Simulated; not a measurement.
Start from a 10-atom supercell of LaAlO3 (space group R-3c, No. 167; a = 5.413 Å, c = 13.193 Å (hexagonal axes)) at its relaxed geometry.

The values are results of plane-wave PAW DFT at the PBE level (unnamed code 420 eV), no SOC, not measurements.

One neutral defect a cell, atoms relaxed at fixed cell.

One change was made to it. Results:

```tsv
quantity	base	after
pressure	0.0 GPa	30.5 GPa
largest displacement of a host atom from its site in the perfect cell	–	0.70 Å
```

**Question.** Which of these changes matches the shifts?
A. O on a La site (antisite)
B. Al on a O site (antisite)
C. H interstitial (started 1.62 Å from the nearest host atom)

**Answer.** B, Al on a O site (antisite). For comparison, the pressure in the other runs: O on a La site (antisite) gives -4.7 GPa; H interstitial (started 1.62 Å from the nearest host atom) gives 6.9 GPa.

Other magnetic orders, which the real material may have, were not ruled out. The cell is small, so the values are those of an ordered compound at a high defect concentration; dilute-limit values will differ. A case with no gap was solved on a k-mesh chosen for an insulator, which is coarse for it. Starting moments died away, wholly or in part, for Al on a O site (antisite); another magnetic solution may exist.
